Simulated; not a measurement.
Worked calculations on one periodic cell of amorphous Hf$_{18}$O$_{36}$C: Hf18O36C, 55 atoms, volume 708.0 Å³, made by a melt-quench on the CHGNet potential and relaxed with DFT at fixed volume, so its density was set beforehand and is not a prediction. These are PBE, scalar-relativistic without spin-orbit coupling (plane waves to 420 eV, PAW) values and carry that method's errors. Sampling: a 2×2×2 Γ-centred mesh; Fermi-Dirac width 0.02 eV; no spin polarisation. The cell is small and was quenched far faster than a real film, so it is one sample of the glass.

Question: What are its mass density and number density?

Answer: Mass: 18 × 178.490 + 36 × 15.999 + 1 × 12.011 = 3800.8 u. With 1 u/Å³ = 1.66054 g/cm³ the density is 3800.8 × 1.66054 / 708.0 = 8.91 g/cm³; the number density is 55 / 708.0 = 0.0777 atoms/Å³.

Four energies for an added electron at PBE on the zone centre alone (charged cells in a uniform background, spin-polarised): neutral at the neutral geometry -303744.957 eV; charged at the neutral geometry -303729.116 eV; charged and relaxed -303729.386 eV; neutral at the charged geometry -303744.438 eV.

Question: Find the two relaxation energies and their sum, the reorganisation energy.

Answer: On charging: -303729.116 − (-303729.386) = 0.27 eV. On discharging: -303744.438 − (-303744.957) = 0.52 eV. The sum is 0.79 eV. Each difference is between equal charges, so the background's constant drops out. The image-charge energy does not, because the atoms screen the charge as they relax; no correction is made for it, so these values hold for this cell size only. The carrier's level spreads over 8 atoms' worth.

Four energies for a hole at PBE on the zone centre alone (charged cells in a uniform background, spin-polarised): neutral at the neutral geometry -303744.957 eV; charged at the neutral geometry -303758.980 eV; charged and relaxed -303759.736 eV; neutral at the charged geometry -303744.403 eV.

Question: Find the two relaxation energies and their sum, the reorganisation energy.

Answer: On charging: -303758.980 − (-303759.736) = 0.76 eV. On discharging: -303744.403 − (-303744.957) = 0.55 eV. The sum is 1.31 eV. Each difference is between equal charges, so the background's constant drops out. Again no image-charge correction is made. The carrier's level spreads over 11 atoms' worth, more than the electron's, yet its sum is the larger: here the spread alone does not tell the size of the reorganisation energy.
